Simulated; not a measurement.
AlP (F-43m), r2SCAN with spin-orbit coupling, rigid bands run with an electronic-structure code: N_v = 5.66e19 cm⁻³ at 300 K and a hole conductivity mass of 0.690 mₑ.

Question: For 1e17 holes per cm³ at 300 K, place the Fermi level, estimate the Seebeck coefficient of a parabolic band with constant τ, and give mobility and conductivity for τ = 20 fs.

Answer: The level lies k_BT ln(N_v/p) = 0.164 eV above the valence-band maximum. S ≈ +(k_B/e)[ln(N_v/p) + 5/2] = 762 μV/K, against 792 μV/K from the full bands (mean over directions). μ = eτ/m = 51.0 cm²/(V·s) and σ = peμ = 0.817 S/cm. τ is assumed, not computed.

Band transport and this doping are assumed; polarons and phonon drag are left out.
